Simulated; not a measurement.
These are PBE (plane waves to 420 eV, PAW) values and carry that method's errors.

Electrostatic potential energy of an electron, averaged over planes parallel to the surface, in eV from the Fermi level (smoothed near the nuclei as PAW does, so the depth and shape of the wells at the atomic layers depend on the PAW potentials; the vacuum levels don't hang on this smoothing), for Cl on the 1x1 (001) (indexed on the two-atom tetragonal cell) surface of TiAl (cut with top plane Al), one in a 2x2 cell, started at the site 'bridge Al-Al (span 2.8 Å)':

(z (Å), V (eV)): (5.44, 4.11); (5.73, 4.10); (6.02, 4.10); (6.30, 4.09); (6.59, 4.08); (6.88, 4.05); (7.16, 4.00); (7.45, 3.91); (7.73, 3.73); (8.02, 3.37); (8.31, 2.71); (8.59, 1.47); (8.88, -0.84); (9.17, -4.13); (9.45, -5.71); (9.74, -5.85); (10.03, -5.71); (10.31, -5.06); (10.60, -3.40); (10.89, -4.10); (11.17, -7.74); (11.46, -10.66); (11.74, -11.39); (12.03, -9.73); (12.32, -6.01); (12.60, -2.41); (12.89, -2.32); (13.18, -4.47); (13.46, -5.50); (13.75, -5.64); (14.04, -5.51); (14.32, -4.50); (14.61, -2.32); (14.90, -2.28); (15.18, -5.76); (15.47, -9.54); (15.76, -11.31); (16.04, -10.75); (16.33, -8.01); (16.61, -4.48); (16.90, -3.73); (17.19, -5.17); (17.47, -5.72); (17.76, -5.91); (18.05, -5.79); (18.33, -4.13); (18.62, -1.03); (18.91, 0.74); (19.19, 0.71); (19.48, 0.17); (19.77, 0.14); (20.05, 0.93); (20.34, 2.37); (20.62, 3.58); (20.91, 4.04); (21.20, 4.21); (21.48, 4.28); (21.77, 4.30); (22.06, 4.31); (22.34, 4.32); (22.63, 4.32); (22.92, 4.32); (23.20, 4.32); (23.49, 4.32); (23.78, 4.32); (24.06, 4.32)

Model: 21-atom slab, 7.9 Å thick at the start under the adsorbate (thin: gaps and levels are the slab's own), 5x5x1 mesh, Fermi-Dirac 0.1 eV, dipole correction, 8 atoms held, the rest relaxed; start symmetry kept, larger cells not searched; no spin, no spin-orbit, no U, no dispersion correction. At the end it is bonded to 2 Al. In PBE it is, or lies within 0.03 eV of, the lowest of the starts that converged.

The vacuum level lies 4.32 eV above the Fermi level over the top face and 4.11 eV above it under the bottom face.
